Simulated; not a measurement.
Here is the system:

End structure of a slab of composition GeH (8 atoms a cell, 10.2 Å from the lowest to the highest atom), a constructed model, named by its composition alone, at the in-plane lattice given:

```
CELL_PARAMETERS angstrom
      4.06000     0.00000     0.00000
      2.03000     3.51606     0.00000
      0.00000     0.00000    27.00000
ATOMIC_POSITIONS crystal
  Ge 0.00000 0.00000 0.34741
  Ge 0.33333 0.33333 0.37480
  H  0.00000 0.00000 0.28997
  H  0.33333 0.33333 0.43227
  Ge 0.33333 0.33333 0.58446
  Ge 0.66667 0.66667 0.61185
  H  0.33333 0.33333 0.52699
  H  0.66667 0.66667 0.66929
```

Set-up: 8 atoms; mesh 6x6x1; 0.025 eV smearing; dipole correction on; all atoms relaxed; start symmetry kept, larger cells not searched; no spin, no spin-orbit, no U.

### Question
What is the computed highest filled level below the top vacuum level (PBE)?

### Answer
4.91 eV

### Question
Estimate the gap of the slab on its k-mesh that PBE returns for this input.

### Answer
1.00 eV
